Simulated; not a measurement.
Rock-salt TaC was calculated with r²SCAN+rVV10 (PAW).

Settings: plane-wave cutoff 600 eV, 16×16×16 k mesh, Fermi–Dirac smearing 0.1 eV, finite displacements, scalar-relativistic PAW data made under PBE.

Computed at the level's own relaxed cell.

Harmonic phonon frequencies (cm⁻¹; i marks an imaginary mode):

```tsv
q point	frequencies
Γ	(withheld)
X	153 153 175 593 593 626
L	(withheld)
```

### Question
Fill in the missing entries.

### Answer

- Γ, frequencies: 0 0 0 547 547 547
- L, frequencies: 86 86 137 632 632 690

No imaginary mode appears at these points.
